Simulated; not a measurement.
Defect: interstitial H in wurtzite AlN with all lengths changed by -1 %, charge state +1. These are PBE, PAW (plane waves to 420 eV) values and carry that method's errors.

Cell of 72 host sites held at the strained lattice (strain from the relaxed PBE one, atoms relaxed); a 2×2×2 k-point mesh shifted by half a step along c; Fermi-Dirac width 0.01 eV, spin-restricted; finite-size errors left in. Static, classical nuclei. The charge state is imposed; whether it is stable for some Fermi level was not computed. Sites that were not tried may lie lower.

A. a concerted move, in which H travels most; the atom moves 1.16 Å along (0.19, -0.22, -0.08) of the unit cell; at the end the H atom is bonded to a host N atom and a host Al atom is pushed off its site; the moving atom starts with neighbours 2 Al at 1.98, Al at 2.04; N at 1.04 Å and ends with Al at 1.94; N at 1.02 Å; the start lies 0.038 eV above the lowest site run; saddle order not checked.
B. H moves alone to another site; the atom moves 1.18 Å along (-0.38, 0.00, 0.00) of the unit cell; the moving atom starts with neighbours 2 Al at 1.98, Al at 2.04; N at 1.04 Å and ends with 2 Al at 1.98, Al at 2.04; N at 1.04 Å; the start lies 0.038 eV above the lowest site run; saddle order not checked, on a symmetry element.

A band can be held on a symmetry element, so unchecked saddle points there may be too high.

Problem. Order them by forward barrier (lowest first) at the level PBE, PAW.

Solution. A (0.087 eV), B (0.67 eV)
